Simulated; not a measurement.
System: interstitial K in rutile TiO2 (charge state +1). The step: several atoms move together, a host Ti the farthest; at the start this Ti is displaced from its lattice site into a neighbouring interstitial void, and the step takes it back close to its site; the atom moves 1.65 Å along (0.01, -0.35, 0.05) of the unit cell; the moving atom starts with neighbours O at 1.83, O at 1.84, O at 1.88, O at 1.90, O at 2.18, O at 2.36 Å and ends with O at 1.81, O at 1.85, O at 1.91, O at 1.99, O at 2.26, O at 2.30 Å. DFT values are from the program (plane-wave PAW, 420 eV unless said) in a cell of 72 host sites, spin-restricted, static, with no finite-size correction. The charge state is imposed; whether it is stable for some Fermi level was not computed. Sites that were not tried may lie lower. For the PBE band: the check of the saddle point's order was inconclusive.

```tsv
Level	Forward barrier (eV)	Cost of the band or of the saddle's single point
CHGNet universal potential (has no charge state), its own band	1.41	-
PBE, one k-point at (0.250, 0.250, 0.250), band relaxed	1.47	very roughly 120 core-minutes
PBE, a 2×2×2 k-point mesh shifted by half a step, same geometries	1.46	roughly 4 core-minutes
r2SCAN at 500 eV, one k-point at (0.250, 0.250, 0.250), same geometries	(withheld)	about 2.4 core-minutes (a rough figure)
```

Task: Some entries are withheld; supply them.

Result: 
- r2SCAN at 500 eV, one k-point at (0.250, 0.250, 0.250), same geometries, Forward barrier (eV): 1.57

The program is a quantum-chemistry and plane-wave code.
